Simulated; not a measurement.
# Pressure series in CoPtO2

Take CoPtO2 (space group R-3m, No. 166; a = 2.8539 Å, c = 17.8988 Å (hexagonal axes); non-magnetic) as the base.

Cell and atoms are relaxed at each pressure.

The values are results of PBE (plane waves to 420 eV, PAW, spin-orbit coupling left out), not measurements.

Notes on the quantities. enthalpy: H = E + PV relative to the base's energy.

```json
[
 {"change": "base", "c/a ratio": "6.272", "lattice parameter a": "2.854 Å", "enthalpy": "–"},
 {"change": "pressure −2 GPa", "c/a ratio": "6.258", "lattice parameter a": "2.865 Å", "enthalpy": "-0.13 eV/atom"},
 {"change": "pressure −1 GPa", "c/a ratio": "6.265", "lattice parameter a": "2.859 Å", "enthalpy": "-0.07 eV/atom"},
 {"change": "pressure 0.3 GPa", "c/a ratio": "6.274", "lattice parameter a": "2.852 Å", "enthalpy": "+0.02 eV/atom"},
 {"change": "pressure 0.7 GPa", "c/a ratio": "6.276", "lattice parameter a": "2.850 Å", "enthalpy": "+0.05 eV/atom"},
 {"change": "pressure 1.5 GPa", "c/a ratio": "6.281", "lattice parameter a": "2.846 Å", "enthalpy": "+0.10 eV/atom"},
 {"change": "pressure 3 GPa", "c/a ratio": "6.291", "lattice parameter a": "2.839 Å", "enthalpy": "+0.20 eV/atom"},
 {"change": "pressure 5 GPa", "c/a ratio": "6.303", "lattice parameter a": "2.829 Å", "enthalpy": "+0.32 eV/atom"},
 {"change": "pressure 7.5 GPa", "c/a ratio": "6.317", "lattice parameter a": "2.818 Å", "enthalpy": "+0.48 eV/atom"},
 {"change": "pressure 10 GPa", "c/a ratio": "6.331", "lattice parameter a": "2.807 Å", "enthalpy": "+0.64 eV/atom"}
]
```

Load acts through the strain it causes; cell and atoms are relaxed under it. No phonon test of stability was made. No other phases were tried under pressure. Seeded moments were not kept for the base. No Hubbard U is applied and the magnetic state is the run's own (CoPtO2 not spin-polarised; CoPtO2 non-magnetic); small cells can't hold the antiferromagnetic order that many such compounds have, so gaps and moments can be off. The base started in P1 and relaxed to R-3m at this level. The final runs are not spin-polarised. An odd electron count without spin: CoPtO2.

The program is a quantum-chemistry and plane-wave code.
